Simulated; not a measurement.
Start from SnSe2 in the CdI2 type structure (space group P-3m1, No. 164; a = 3.826 Å, c = 6.231 Å; layered, stacked along the Cartesian z axis).

The values are results of r2SCAN+rVV10, PAW, 500 eV (no SOC), not measurements.

Base values:

The band gap comes out as 0.94 eV. The smallest direct gap is 1.49 eV. The gap character is indirect, K–Γ (71 % along) → L–M (33 % along).

One thing is altered: an isotropic linear strain of +2.85 %, atoms relaxed at fixed cell.

### Question
Estimate the effect on the band gap.

### Answer
The band gap goes up by 0.02 eV, from 0.94 eV to 0.96 eV.

### Question
What does the calculation give for the smallest direct gap after the change?

### Answer
The smallest direct gap falls by 0.36 eV (1.49 eV → 1.13 eV).

### Question
Predict the new gap character.

### Answer
The gap character stays the same: indirect, K–Γ (71 % along) → L–M (33 % along).

Stability against distortions was not tested.
